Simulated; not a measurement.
## Li: response to strain

The parent structure is Li in the bcc (W type) structure (space group Im-3m, No. 229; a = 3.435 Å; relaxed with 0.1 eV smearing). Axes: x, y, z lie along the cube axes.

Strains are applied to the cell and any free atomic positions relax; under biaxial strain the out-of-plane vector relaxes too.

Calculations: PBE (PAW, scalar-relativistic without spin-orbit coupling).

```tsv
biaxial strain, plane normal [001], relaxed out of plane (%)	out-of-plane strain (%)
-3	6.27
-2.5	5.09
-2	3.99
-1.5	2.94
-1	1.91
-0.5	?
0	0.00
```

Q: Fit ε⊥ = −νε + γε² (strains in %) to the rows shown and predict the withheld row.

A: Least squares on the printed values gives ν = 1.82 (the biaxial Poisson response) and γ = 0.089 (largest residual 0.02 %); this predicts 0.93 %, and the run gives 0.97 %, 0.04 higher.

No phonon test of stability was made.
